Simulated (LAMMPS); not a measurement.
System: a symmetric tilt boundary about [1-10] in Cu (fcc), boundary plane (116) of one grain on (-1-16) of the other.

Computed with classical force field (static), pair style eam/alloy, file CuNi.eam.alloy; code LAMMPS.

| Item | Result |
|---|---|
| boundary energy (lowest found) | 0.708 J/m² |
| excess volume | 0.24 Å |
| Σ | 19 |
| rotation about the axis | 26.53 ° |
| disorientation (full cubic symmetry) | 26.53 ° |
| largest excess energy of an atom | 0.17 eV |
| lattice constant at 0 K | 3.615 Å |
| cost | roughly 60 core-seconds |

Potential: file CuNi.eam.alloy of the LAMMPS distribution; its header cites Onat and Durukanoglu, J Phys Cond Matt, 26, 035404 (2014).
